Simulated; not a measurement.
Base system: Se (space group P3_121, No. 152; a = 4.039 Å, c = 5.121 Å; made of chains).

Levels (PAW): PBEsol (420 eV, spin-orbit coupling left out); r2SCAN (500 eV, without spin-orbit coupling); HSE06 (420 eV, no spin-orbit coupling).

One geometry, relaxed with PBEsol, under each level:

| level | band gap | lowest conduction level above the VBM at special points | electron mass | pressure |
|---|---|---|---|---|
| PBEsol | 0.39 eV | H 0.39 eV; A 0.82 eV; L 1.22 eV; M 1.35 eV | 0.087 mₑ (at H) | 0.00 GPa |
| r2SCAN | ? | ? | ? | ? |
| HSE06 | 1.09 eV | H 1.09 eV; A 1.49 eV; L 1.91 eV; Γ 2.14 eV | – | – |

Question: Give the withheld r2SCAN results, with the conduction levels at H, A, L, Γ and M.

Answer: 
- r2SCAN, band gap: 0.67 eV
- r2SCAN, lowest conduction level above the VBM at special points: H 0.67 eV; A 1.00 eV; L 1.45 eV; Γ 1.59 eV; M 1.62 eV
- r2SCAN, electron mass: 0.100 mₑ along c, 0.13 mₑ across (at H)
- r2SCAN, pressure: 1.92 GPa

Single points use the geometry relaxed with PBEsol. Their cutoffs differ, which shifts pressures a little. HSE06 gaps are upper bounds (no full band path), and HSE06 levels were computed at H, A, L and Γ but not at M. Effective masses come from finite differences of ±0.01 Å⁻¹. Stability against distortions was not tested. PBEsol, here without a dispersion term, draws the chains much closer together than in real selenium, which narrows the gap at every level shown.
